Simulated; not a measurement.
CsCl-type RbBr (model structure)

All values below come from PBEsol (PAW).

Run with plane-wave cutoff 500 eV, 8×8×8 k mesh, gaussian smearing 0.02 eV, scalar-relativistic PAW data made under PBE.

Cell (relaxed at this level):

```yaml
crystal:
  lattice:
    - [4.07321, 0.00000, 0.00000]
    - [0.00000, 4.07321, 0.00000]
    - [0.00000, 0.00000, 4.07321]
  atoms:
    - { symbol: Rb, position: [0.00000, 0.00000, 0.00000] }
    - { symbol: Br, position: [0.50000, 0.50000, 0.50000] }
```

| Item | Result |
|---|---|
| band gap | 4.03 eV (on the SCF k mesh) |

Note: the relaxation could raise the start's symmetry but not lower it, so the cell can be a saddle point.

Spin–orbit coupling is not included.

Static lattice: no zero-point or thermal effects.

The result took roughly 14 core-seconds.

A model structure was made by putting elements into a prototype or built by hand; it is no filed structure, need not be a known phase, and can be a saddle point held by its symmetry.
